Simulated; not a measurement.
Results of PBEsol (PAW) for AlN (model structure, Fm-3m, No. 225, 6 atoms in the cell; like a known high-pressure phase).

Settings: plane-wave cutoff 520 eV, 12×12×6 k mesh (along the axes of the cell as run), Fermi–Dirac smearing 0.01 eV, scalar-relativistic PAW data made under PBE.

Cell (relaxed with PBEsol):

```cif
data_Al3N3
_chemical_formula_sum 'Al3 N3'
_space_group_name_H-M_alt 'P 1'
_space_group_IT_number 1
_cell_length_a 2.86043
_cell_length_b 2.86043
_cell_length_c 7.00659
_cell_angle_alpha 90.000
_cell_angle_beta 90.000
_cell_angle_gamma 120.000
loop_
_space_group_symop_operation_xyz
  'x, y, z'
loop_
_atom_site_label
_atom_site_type_symbol
_atom_site_fract_x
_atom_site_fract_y
_atom_site_fract_z
_atom_site_occupancy
Al1 Al 0.66666 0.00000 0.66667 1
Al2 Al 0.00000 0.66666 0.33333 1
Al3 Al 0.33334 0.33334 0.00000 1
N1 N 0.66667 0.00000 0.16667 1
N2 N 0.00000 0.66667 0.83333 1
N3 N 0.33333 0.33333 0.50000 1
```

**Question.** What does this level give for the band gap and smallest direct gap on the k points sampled?

**Answer.** 
- band gap: 4.55 eV (indirect)
- smallest direct gap on the k points sampled: 5.63 eV

Computing time: very roughly 11 core-seconds.

A model structure was made by putting elements into a prototype or built by hand; it is no filed structure, need not be a known phase, and can be a saddle point held by its symmetry.

The program is a quantum-chemistry and plane-wave code.
